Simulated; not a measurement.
GaN (zinc blende, strained to I-4m2; not the stable wurtzite phase), PBE with spin-orbit coupling, rigid bands: Condition of this run: uniaxial stress along [001] of 12 GPa (compression positive) (the target of the relaxation). band gap 1.56 eV, N_c = 1.81e18 cm⁻³ and N_v = 1.08e19 cm⁻³ at 300 K, conductivity masses along z (a = (0.00, 2.33, 2.03) Å; b = (2.33, 0.00, 2.03) Å; c = (2.33, 2.33, 0.00) Å) of 0.157 mₑ (electrons) and 0.243 mₑ (holes). Take k_BT = 0.02585 eV.

Task: What thermal injection velocity √(2k_BT/πm) limits a ballistic channel along the direction named?

Result: 1.36e7 cm/s for electrons and 1.09e7 cm/s for holes, a ratio of √(m_h/m_e) = 1.24, for dilute carriers.

Task: Find the intrinsic carrier density and the intrinsic Fermi level.

Result: n_i = √(N_c N_v) exp(−E_g/2k_BT) = 4.42e18 × exp(−30.17) = 3.5e5 cm⁻³. The level lies (k_BT/2) ln(N_v/N_c) = 23 meV from mid-gap (positive towards the conduction band). Each 0.1 eV added to the gap lowers n_i by a factor of 6.9.

Task: A film of it is 8 nm thick, with its normal along the direction named. Estimate the confinement energies in an infinite well.

Result: ħ²π²/(2m t²) = 0.376 eV·nm²/(m/mₑ × t²) gives 37.4 meV for electrons and 24.2 meV for holes, so the gap would widen to about 1.62 eV. Finite barriers and nonparabolic bands lower this, and with several valleys or bands degenerate at the edge the heaviest mass along the normal sets the lowest level, not this average.

Rigid, parabolic bands with the computed gap, which PBE makes far too small in GaN, so the real intrinsic density is lower by many orders of magnitude; masses take one relaxation time for all states. Geometry: cell and atoms relaxed with PBEsol.
